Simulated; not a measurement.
Cell and atoms of liquid or glassy (it is in mid-quench) germanium selenide (Ge24Se36): The frame is taken from the quench, at a set temperature of 585 K (mean kinetic temperature of the ramp that ends there 674 K), run with the CHGNet potential and a short-range wall. The volume is set by the preparation, not predicted. It is a model cell: composition and starting density were chosen by hand, and all elements were melted together. Levels lie close to the Fermi energy in this frame, and no moments were tried. The stretch lasted under a few ps.

```yaml
crystal:
  lattice:
    - [12.15174, 0.00000, 0.00000]
    - [0.00000, 12.15174, 0.00000]
    - [0.00000, 0.00000, 12.15174]
  atoms:
    - { symbol: Ge, position: [0.36247, 0.52201, 0.45238] }
    - { symbol: Ge, position: [0.14708, 0.21985, 0.98296] }
    - { symbol: Ge, position: [0.90121, 0.05391, 0.80072] }
    - { symbol: Ge, position: [0.92061, 0.99787, 0.21542] }
    - { symbol: Ge, position: [0.16916, 0.54285, 0.27899] }
    - { symbol: Ge, position: [0.81133, 0.57641, 0.91067] }
    - { symbol: Ge, position: [0.58944, 0.22167, 0.46113] }
    - { symbol: Ge, position: [0.84372, 0.18394, 0.45464] }
    - { symbol: Ge, position: [0.06870, 0.93744, 0.63869] }
    - { symbol: Ge, position: [0.41857, 0.49836, 0.89691] }
    - { symbol: Ge, position: [0.55961, 0.59912, 0.05014] }
    - { symbol: Ge, position: [0.38834, 0.33366, 0.70780] }
    - { symbol: Ge, position: [0.93460, 0.56895, 0.37674] }
    - { symbol: Ge, position: [0.28308, 0.78749, 0.62411] }
    - { symbol: Ge, position: [0.32281, 0.07426, 0.77698] }
    - { symbol: Ge, position: [0.28948, 0.94390, 0.34668] }
    - { symbol: Ge, position: [0.72952, 0.65366, 0.51324] }
    - { symbol: Ge, position: [0.91561, 0.35642, 0.00869] }
    - { symbol: Ge, position: [0.40971, 0.10148, 0.09302] }
    - { symbol: Ge, position: [0.60241, 0.97261, 0.17668] }
    - { symbol: Ge, position: [0.23097, 0.75725, 0.85231] }
    - { symbol: Ge, position: [0.72981, 0.80889, 0.92517] }
    - { symbol: Ge, position: [0.57222, 0.70953, 0.28456] }
    - { symbol: Ge, position: [0.76101, 0.89220, 0.59832] }
    - { symbol: Se, position: [0.71424, 0.28236, 0.60266] }
    - { symbol: Se, position: [0.34163, 0.28811, 0.10939] }
    - { symbol: Se, position: [0.41553, 0.09155, 0.30516] }
    - { symbol: Se, position: [0.86884, 0.19735, 0.24249] }
    - { symbol: Se, position: [0.71478, 0.99849, 0.74784] }
    - { symbol: Se, position: [0.37596, 0.86690, 0.77976] }
    - { symbol: Se, position: [0.86209, 0.63944, 0.64943] }
    - { symbol: Se, position: [0.49132, 0.17352, 0.76136] }
    - { symbol: Se, position: [0.43449, 0.51693, 0.63449] }
    - { symbol: Se, position: [0.25429, 0.39125, 0.82811] }
    - { symbol: Se, position: [0.08211, 0.39664, 0.08904] }
    - { symbol: Se, position: [0.53141, 0.40754, 0.03809] }
    - { symbol: Se, position: [0.70817, 0.03877, 0.42633] }
    - { symbol: Se, position: [0.35783, 0.64957, 0.01829] }
    - { symbol: Se, position: [0.10703, 0.05064, 0.24044] }
    - { symbol: Se, position: [0.93287, 0.13937, 0.01549] }
    - { symbol: Se, position: [0.78045, 0.49050, 0.10502] }
    - { symbol: Se, position: [0.45094, 0.40793, 0.32645] }
    - { symbol: Se, position: [0.20240, 0.62414, 0.71285] }
    - { symbol: Se, position: [0.26128, 0.02094, 0.98683] }
    - { symbol: Se, position: [0.11839, 0.48539, 0.46169] }
    - { symbol: Se, position: [0.89997, 0.73126, 0.98483] }
    - { symbol: Se, position: [0.59300, 0.79550, 0.52631] }
    - { symbol: Se, position: [0.65463, 0.68143, 0.81169] }
    - { symbol: Se, position: [0.73438, 0.81989, 0.21394] }
    - { symbol: Se, position: [0.95853, 0.46155, 0.83896] }
    - { symbol: Se, position: [0.71598, 0.52500, 0.37294] }
    - { symbol: Se, position: [0.25563, 0.00724, 0.55707] }
    - { symbol: Se, position: [0.36624, 0.28493, 0.51104] }
    - { symbol: Se, position: [0.59247, 0.07653, 0.01855] }
    - { symbol: Se, position: [0.94049, 0.84398, 0.50217] }
    - { symbol: Se, position: [0.27662, 0.68707, 0.37996] }
    - { symbol: Se, position: [0.47069, 0.82756, 0.15550] }
    - { symbol: Se, position: [0.01112, 0.64511, 0.21255] }
    - { symbol: Se, position: [0.02329, 0.12521, 0.62776] }
    - { symbol: Se, position: [0.02518, 0.88481, 0.83060] }
```

These are PBE, scalar-relativistic without spin-orbit coupling, PAW (unnamed code default set, large-core Se) (plane waves to 420 eV) values and carry that method's errors. Sampling: one k-point at (1/4, 1/4, 1/4); Fermi-Dirac width 0.05 eV; no spin polarisation. One k-point is coarse where levels lie close to the Fermi energy, as here: forces can move by some tenths of an eV/Å on a denser mesh.

Question: What static pressure (without the ions' kinetic part) does the frame have on this sampling and cutoff?

Answer: 1.44 GPa

Question: Give the DFT forces beside those of the CHGNet potential, and the mean absolute difference of the components.

Answer: 
| atom | Fx | Fy | Fz | Fx CHGNet | Fy CHGNet | Fz CHGNet |
|---|---|---|---|---|---|---|
| Ge1 | -0.71 | -0.32 | 0.00 | 0.01 | -0.44 | -0.09 |
| Ge2 | 0.66 | 0.63 | 0.26 | 0.08 | 0.05 | 0.43 |
| Ge3 | 1.06 | 0.71 | 0.27 | 0.73 | 0.22 | 0.06 |
| Ge4 | -0.15 | 0.04 | -0.03 | 0.06 | 0.22 | -0.12 |
| Ge5 | 0.37 | -0.39 | -0.66 | -0.05 | -0.22 | 0.00 |
| Ge6 | -0.06 | -0.75 | 0.20 | -0.18 | -0.74 | 0.35 |
| Ge7 | -0.34 | 0.16 | 0.01 | -0.13 | 0.04 | 0.14 |
| Ge8 | 0.09 | 0.21 | 0.68 | -0.09 | 0.10 | 0.18 |
| Ge9 | 0.07 | -0.38 | -0.53 | -0.36 | -0.17 | -0.39 |
| Ge10 | -0.30 | 0.23 | -0.92 | -0.23 | -0.06 | -0.07 |
| Ge11 | 0.41 | 1.41 | 1.03 | 0.44 | 0.62 | 0.43 |
| Ge12 | 0.28 | -0.15 | -1.90 | 0.46 | -0.45 | -1.06 |
| Ge13 | 0.60 | -0.07 | 0.73 | 0.15 | -0.22 | 0.31 |
| Ge14 | 0.03 | -0.19 | -1.68 | -0.25 | -0.17 | -0.84 |
| Ge15 | -1.48 | -0.38 | 0.19 | -0.58 | 0.15 | 0.28 |
| Ge16 | -1.06 | -0.29 | -0.20 | -0.56 | 0.18 | 0.00 |
| Ge17 | 0.06 | -0.53 | 0.54 | 0.23 | 0.14 | 0.38 |
| Ge18 | -0.74 | 0.32 | 0.15 | -0.83 | 0.17 | -0.38 |
| Ge19 | -0.96 | 0.62 | 0.29 | -0.41 | 0.60 | 0.26 |
| Ge20 | 0.41 | -1.35 | 1.66 | 0.30 | -0.32 | 0.81 |
| Ge21 | -1.10 | -0.28 | 2.04 | -0.80 | -0.28 | 0.84 |
| Ge22 | -0.34 | 2.66 | 1.44 | 0.02 | 1.38 | 0.75 |
| Ge23 | 0.15 | 0.01 | -0.25 | 0.32 | 0.01 | 0.08 |
| Ge24 | 0.27 | 0.20 | -1.78 | 0.39 | -0.35 | -1.28 |
| Se25 | 0.44 | -0.02 | -0.64 | 0.11 | -0.07 | -0.45 |
| Se26 | -0.12 | -0.32 | -0.34 | -0.33 | -0.48 | -0.29 |
| Se27 | 0.33 | 0.31 | -0.71 | 0.15 | -0.19 | -0.30 |
| Se28 | 0.17 | 0.22 | 0.01 | -0.18 | -0.02 | 0.52 |
| Se29 | -0.38 | 0.12 | 0.66 | -0.18 | 0.17 | 0.45 |
| Se30 | 1.73 | 0.59 | 0.20 | 1.62 | 0.30 | 0.22 |
| Se31 | -0.40 | -0.16 | -0.51 | 0.02 | 0.08 | -0.25 |
| Se32 | 1.23 | 0.06 | 0.45 | 0.27 | 0.07 | 0.17 |
| Se33 | 1.15 | 0.54 | 0.96 | 0.60 | 0.32 | 0.06 |
| Se34 | -1.43 | -0.42 | 0.93 | -0.70 | -0.02 | 0.64 |
| Se35 | 1.16 | -0.26 | 0.54 | 0.91 | 0.00 | 0.55 |
| Se36 | -0.27 | -1.23 | 0.03 | 0.12 | -0.77 | -0.24 |
| Se37 | 0.13 | -0.49 | 0.51 | -0.05 | -0.09 | 0.36 |
| Se38 | -0.15 | -0.49 | -0.35 | -0.36 | -0.23 | -0.31 |
| Se39 | 1.18 | -0.14 | 0.57 | 0.48 | -0.28 | 0.33 |
| Se40 | -0.71 | 0.23 | -0.28 | 0.14 | 0.12 | -0.65 |
| Se41 | 0.23 | -0.52 | -1.24 | 0.13 | -0.26 | -0.88 |
| Se42 | 0.30 | 0.10 | -0.13 | -0.02 | 0.00 | 0.15 |
| Se43 | -0.31 | 0.34 | -0.41 | -0.36 | 0.05 | -0.22 |
| Se44 | 0.52 | -0.19 | 0.24 | -0.01 | 0.14 | -0.04 |
| Se45 | -0.65 | -0.58 | 0.26 | -0.30 | -0.12 | -0.11 |
| Se46 | 0.63 | 0.17 | 0.21 | 0.73 | 0.28 | 0.36 |
| Se47 | 0.18 | -0.59 | -0.27 | -0.05 | 0.09 | 0.05 |
| Se48 | -0.54 | -2.20 | -0.27 | -0.64 | -1.19 | -0.80 |
| Se49 | 0.38 | 0.05 | 0.05 | 0.16 | 0.14 | 0.07 |
| Se50 | -0.70 | -0.23 | -0.28 | -0.45 | -0.12 | -0.07 |
| Se51 | -0.08 | 0.00 | -0.19 | 0.01 | -0.16 | -0.25 |
| Se52 | 0.06 | -0.06 | -0.80 | -0.01 | -0.32 | -0.22 |
| Se53 | -0.31 | -0.92 | 0.15 | -0.01 | 0.12 | 0.16 |
| Se54 | 0.06 | 0.84 | -0.98 | 0.20 | 0.35 | -0.53 |
| Se55 | 0.32 | 0.79 | 0.21 | 0.00 | 0.36 | 0.57 |
| Se56 | 1.11 | 0.91 | 0.11 | 0.13 | 0.47 | -0.07 |
| Se57 | -1.15 | 0.35 | -0.14 | -0.48 | 0.04 | 0.04 |
| Se58 | -0.33 | 0.35 | 0.15 | 0.03 | 0.27 | -0.02 |
| Se59 | -1.04 | 0.59 | 0.37 | -0.56 | 0.06 | 0.34 |
| Se60 | 0.05 | 0.14 | -0.61 | 0.15 | 0.45 | -0.43 |
(forces in eV/Å)
Mean absolute difference 0.326 eV/Å against an r.m.s. DFT component of 0.69 eV/Å.
